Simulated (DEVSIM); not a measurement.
Structure: Ti/ZrO2/SiO2/p-Si capacitor, at 300 K.

```
layer (left to right)  material  thickness (nm)  Na (cm⁻³)
---------------------  --------  --------------  ---------
1                          ZrO2            3.80          -
2                          SiO2           0.910          -
3                            Si             490     1.4e18
```

Metal gate on the left, work function 4.33 eV. Fixed charge at the semiconductor interface 1.9e10 cm⁻² (in units of +e); no interface traps.

Constants are typed, rounded textbook-type inputs, not results; the design itself was drawn at random and stands for no fabricated device. Values at 300 K; Nc and Nv go as T^1.5, mobilities as T to minus their exponent, the gap by Varshni's rule with the affinity fixed.

```tsv
parameter	ZrO2	SiO2	Si
gap (eV)	5.7	9	1.124
affinity (eV)	2.6	0.9	4.05
permittivity	25	3.9	11.7
Nc (cm⁻³)	-	-	2.86e19
Nv (cm⁻³)	-	-	3.1e19
Varshni α (eV/K)	-	-	0.000473
Varshni β (K)	-	-	636
```

DEVSIM, 1D Poisson equation in equilibrium, Boltzmann statistics, complete ionisation; no quantum confinement or tunnelling. Metal contacts follow the ideal Schottky-Mott rule: no Fermi-level pinning, no interface dipoles.

Base results: minimum of the low-frequency capacitance (μF/cm²) 0.331; flat-band voltage (V) -0.77; capacitance of the dielectric stack (μF/cm²) 2.30; threshold voltage (band bending 2φF) (V) 0.49.

Task: What follows from this one change: ZrO2 thickness 0.0038 → 0.0015 μm?

Result: minimum of the low-frequency capacitance little changed (0.337 μF/cm²); flat-band voltage little changed (-0.76 V); capacitance of the dielectric stack 2.30 → 3.02 μF/cm²; threshold voltage (band bending 2φF) 0.49 → 0.42 V.

Task: What follows from this one change: fixed charge 1.9e+10 → -6.281e+12 cm^-2?

Result: minimum of the low-frequency capacitance little changed (0.326 μF/cm²); flat-band voltage -0.77 → -0.33 V; capacitance of the dielectric stack little changed (2.30 μF/cm²); threshold voltage (band bending 2φF) 0.49 → 0.93 V.

Task: What follows from this one change: substrate doping 1.4e+18 → 2.8e+17 cm^-3?

Result: minimum of the low-frequency capacitance 0.331 → 0.168 μF/cm²; flat-band voltage -0.77 → -0.72 V; capacitance of the dielectric stack little changed (2.30 μF/cm²); threshold voltage (band bending 2φF) 0.49 → 0.28 V.

Task: What follows from this one change: interface trap density 0 → 2e+12 cm^-2 eV^-1?

Result: minimum of the low-frequency capacitance 0.331 → 0.537 μF/cm²; flat-band voltage -0.77 → -0.83 V; capacitance of the dielectric stack little changed (2.30 μF/cm²); threshold voltage (band bending 2φF) 0.49 → 0.56 V.

Task: What follows from this one change: temperature 300 → 450 K?

Result: minimum of the low-frequency capacitance 0.331 → 0.376 μF/cm²; flat-band voltage -0.77 → -0.66 V; capacitance of the dielectric stack little changed (2.30 μF/cm²); threshold voltage (band bending 2φF) 0.49 → 0.40 V.
